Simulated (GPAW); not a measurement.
## GPAW on Mg7Ti (Fm-3m, 8 atoms in the cell)

The first run did not converge. Several remedies were tried. Method: DFT PBEsol, plane waves, GPAW PAW datasets PBEsol (made by gpaw-setup).

This input was run:

```python
from ase import Atoms
from ase.units import GPa
from gpaw import GPAW, PW

atoms = Atoms(['Mg', 'Mg', 'Mg', 'Mg', 'Mg', 'Mg', 'Mg', 'Ti'],
              cell=[[0.000000, 4.439570, 4.439570],
                    [4.439570, 0.000000, 4.439570],
                    [4.439570, 4.439570, 0.000000]],
              scaled_positions=[[0.000000, 0.000000, 0.500000],
                                [0.500000, 0.500000, 0.000000],
                                [0.500000, 0.000000, 0.000000],
                                [0.000000, 0.500000, 0.500000],
                                [0.000000, 0.500000, 0.000000],
                                [0.500000, 0.000000, 0.500000],
                                [0.500000, 0.500000, 0.500000],
                                [0.000000, 0.000000, 0.000000]],
              pbc=True)

atoms.set_initial_magnetic_moments([0.0, 0.0, 0.0, 0.0, 0.0, 0.0, 0.0, 1.0])

calc = GPAW(spinpol=True,
            mode=PW(850),
            xc='PBEsol',
            kpts=(3, 3, 3),
            occupations={'name': 'methfessel-paxton', 'width': 0.05, 'order': 1},
            nbands=-12,
            convergence={'density': 1e-05},
            symmetry={'symmorphic': False, 'tolerance': 0.0005},
            maxiter=100,
            txt='-')

atoms.calc = calc

energy = atoms.get_potential_energy()
print('Energy (eV):', round(energy, 6))
forces = atoms.get_forces()
print('Forces (eV/Ang):')
print(forces.round(5))
stress = atoms.get_stress()
print('Stress (GPa, Voigt):', (stress / GPa).round(4))
```

Log, with long lists cut:

```
     iter     time        total  log10-change:  magmom
                         energy   eigst   dens
iter:   1 --:--:--   -19.650148                   +1.0070
iter:   2 --:--:--   -19.555103   -0.40  -1.43    +0.8206
iter:   3 --:--:--   -19.457033   -1.22  -1.51    +0.7505
iter:   4 --:--:--   -19.262589   -1.48  -1.59    +0.6997
iter:   5 --:--:--   -19.312623   -2.05  -1.98    +0.7084
iter:   6 --:--:--   -19.277001   -2.27  -2.10    +0.7072
iter:   7 --:--:--   -19.266045   -3.32  -2.42    +0.6867
iter:   8 --:--:--   -19.268071c  -3.51  -2.78    +0.6789
iter:   9 --:--:--   -19.263114c  -3.64  -2.80    +0.6802
iter:  10 --:--:--   -19.263083c  -5.08  -3.66    +0.6796
iter:  11 --:--:--   -19.263062c  -5.81  -3.72    +0.6781
   [... lines left out ...]
iter:  99 --:--:--   -19.264464c  -7.88c -4.26    +0.5423
iter: 100 --:--:--   -19.264464c  -7.31  -4.40    +0.5424

Did not converge!

Here are some tips:

1) Make sure the geometry and spin-state is physically sound.
2) Use less aggressive density mixing.
3) Solve the eigenvalue problem more accurately at each scf-step.
4) Use a smoother distribution function for the occupation numbers.
5) Try adding more empty states.
6) Use enough k-points.
7) Don't let your structure optimization algorithm take too large steps.
8) Solve the Poisson equation more accurately.
9) Better initial guess for the wave functions.

See details here:

    https://gpaw.readthedocs.io/documentation/convergence.html
Traceback (most recent call last):
   [... frames left out ...]
gpaw.KohnShamConvergenceError: Did not converge!  See text output for help.
```

**Question.** Which changes of the SCF settings fix it?

**Answer.** Several do. Each of these four changes brought convergence by itself: eigensolver: default → rmm-diis; eigensolver: default → {name: davidson, niter: 3}; mixer.beta: default → 0.2; or, changed together, occupations.name: methfessel-paxton → fermi-dirac; occupations.width: 0.05 eV → 0.2 eV; occupations.order: 1 → default.

| change | ending | iterations | energy (eV/atom) | net moment (μB/atom) |
|---|---|---|---|---|
| eigensolver: default → rmm-diis | converged | 55 | -2.4080 | 0.07 |
| eigensolver: default → {name: davidson, niter: 3} | converged | 66 | -2.4079 | 0.09 |
| mixer.beta: default → 0.2 | converged | 66 | -2.4080 | 0.07 |
| mixer.backend: default → broyden | not converged | 100 | – | – |
| occupations.name: methfessel-paxton → fermi-dirac; occupations.width: 0.05 eV → 0.2 eV; occupations.order: 1 → default | converged | 37 | -2.4489 | 0.00 |

The magnetic state is not the same in all runs (site moments differ, or a search went on to a lower state), so steps between rows are not convergence errors alone. The energies are free energies, which include the smearing's entropy term. The lower value with Fermi–Dirac smearing at 0.2 eV comes from that term and doesn't show a more stable state: extrapolated to zero smearing, that run's energy is slightly higher than the others'.

The starting cell comes from a database of computed structures (which also holds hypothetical and non-ambient phases and stackings), without a prior relaxation at this level.
